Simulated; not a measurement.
Band offsets of CdTe less MgTe at a (001) junction, both in the zinc blende type (MgTe held in this type, which need not be the stable form) on the lattice of CdTe, plain interfaces, from a 6/6 superlattice relaxed at PBE. Every level ran on that geometry; hybrids on coarser meshes.

Values marked by level come from PBE (plane waves to 420 eV, PAW); PBE with spin-orbit coupling (plane waves to 420 eV, PAW); HSE06 (plane waves to 420 eV, PAW); HSE06 with spin-orbit coupling (plane waves to 420 eV, PAW). Geometries and values that name no level are of the first. Values not marked SOC have no spin–orbit coupling. Its k-point mesh 5×5×1, Fermi–Dirac width 0.01 eV. HSE06 ran on meshes of its own (4×4×3, 4×4×1); its edges and gaps are taken over the mesh and over extra points off it, mostly where PBE has its edges.

```
level                     valence offset (eV)  conduction offset (eV)  alignment
------------------------  -------------------  ----------------------  ---------
PBE                                     +0.49                   -1.13     type I
PBE+SOC                                 +0.54                   -1.12     type I
HSE06 edges, PBE line-up                    ?                       ?          ?
HSE06                                       ?                       ?          –
HSE06+SOC                                   ?                       ?          ?
```

Question: Some entries are withheld; supply them.

Answer: 
- HSE06 edges, PBE line-up, valence offset (eV): +0.55
- HSE06 edges, PBE line-up, conduction offset (eV): -1.08
- HSE06 edges, PBE line-up, alignment: type I
- HSE06, valence offset (eV): +0.53
- HSE06, conduction offset (eV): -1.09
- HSE06+SOC, valence offset (eV): +0.58
- HSE06+SOC, conduction offset (eV): -1.09
- HSE06+SOC, alignment: type I

Against the last row, PBE's valence offset differs by -0.09 eV and its conduction offset by -0.04 eV (PBE less that row).
